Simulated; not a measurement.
Take ZnF2 in the rutile structure (space group P4_2/mnm, No. 136) as the base.

```xyz
6
Lattice="4.8011 0.0000 0.0000 0.0000 4.8011 0.0000 0.0000 0.0000 3.1749" Properties=species:S:1:pos:R:3 pbc="T T T"
Zn     0.0000     0.0000     0.0000
Zn     2.4006     2.4006     1.5875
F      1.4615     1.4615     0.0000
F      3.8620     0.9391     1.5875
F      0.9391     3.8620     1.5875
F      3.3397     3.3397     0.0000
```

Cartesian axes are those of the cell as printed.

Level of theory: PBE, PAW, cutoff 420 eV, spin-orbit coupling left out.

Before the change:

| Item | Result |
|---|---|
| Shortest interatomic distance | 2.067 Å |
| Pressure | 0.00 GPa |

It is then changed as follows: the cell is compressed by 3.00 % along x with no lateral relaxation, atoms relaxed at fixed cell.

Q: What happens to the largest internal atomic displacement, energy relative to the base, shortest interatomic distance and pressure?

A: The largest internal atomic displacement amounts to 0.056 Å; the energy increases by 3.9 meV/atom; the shortest interatomic distance shrinks by 0.035 Å to 2.032 Å; the pressure (mean of the normal stresses, compression positive) goes from zero to 2.89 GPa.

The cells carry an imposed strain or load. No phonon test of stability was made.
